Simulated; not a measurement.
The reference is a 12-atom supercell of TiSe2 in the CdI2 type structure (space group P-3m1, No. 164; a = 3.543 Å, c = 6.075 Å; layered, stacked along the Cartesian z axis) at its relaxed geometry.

All numbers come from r2SCAN+rVV10, scalar-relativistic without spin-orbit coupling.

Before the change:

```
Quantity   Result
--------  -------
Pressure  0.0 GPa
```

Modification: a neutral Li interstitial (started 2.55 Å from the nearest host atom), atoms relaxed at fixed cell, starting from a slightly rattled geometry.

### Question
Predict the new final site of the added atom, largest displacement of a host atom from its site in the perfect cell and pressure.

### Answer
The final site of the added atom is 6 Se at 2.56 Å (octahedral); the largest displacement of a host atom from its site in the perfect cell amounts to 0.02 Å; the pressure goes from zero to 1.6 GPa.

In so small a cell the defect repeats every few ångströms: this is an ordered compound, not a dilute defect. The final runs are not spin-polarised. The defect cell is not spin-polarised.
